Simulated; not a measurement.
ZrS2 on GaSe (ZrS2 octahedral (1T); with Se of the lower layer towards S of the upper; facing S atop Se, which symmetry holds and which is mostly a maximum against sliding; layers strained to one cell), space group P3m1.

The geometry comes from a PBE+D3(BJ) relaxation.

```xyz
7
Lattice="3.7709 0.0000 0.0000 -1.8855 3.2657 0.0000 0.0000 0.0000 28.8000" Properties=species:S:1:pos:R:3 pbc="T T T"
Se     1.8855     1.0886     8.8217
Ga     0.0000     2.1771    10.0030
Ga     0.0000     2.1771    12.4481
Se     1.8855     1.0886    13.6283
S      1.8855     1.0886    17.1855
Zr     0.0000     2.1771    18.5821
S      0.0000     0.0000    19.9814
```

Level of theory: HSE06 (plane waves to 420 eV, PAW). Scalar-relativistic, without spin–orbit coupling. Its k-point mesh 9×9×1, Fermi–Dirac width 0.01 eV. HSE06 ran on meshes of its own (9×9×1); its edges and gaps are taken over the mesh and over extra points off it, mostly where PBE has its edges. A dipole correction is on.

Q: List the levels next to the gap at (0.000, 0.111, 0.000) of this 1×1 cell's own zone, from the top of the valence band (the table ends after a fixed count of bands, which can cut a degenerate set).

A: 
| band | E − E_v (eV) |
|---|---|
| v4 | -1.184 |
| v3 | -0.919 |
| v2 | -0.758 |
| v1 | 0.000 |
| c1 | 1.857 |
| c2 | 2.150 |
| c3 | 3.151 |
| c4 | 3.644 |
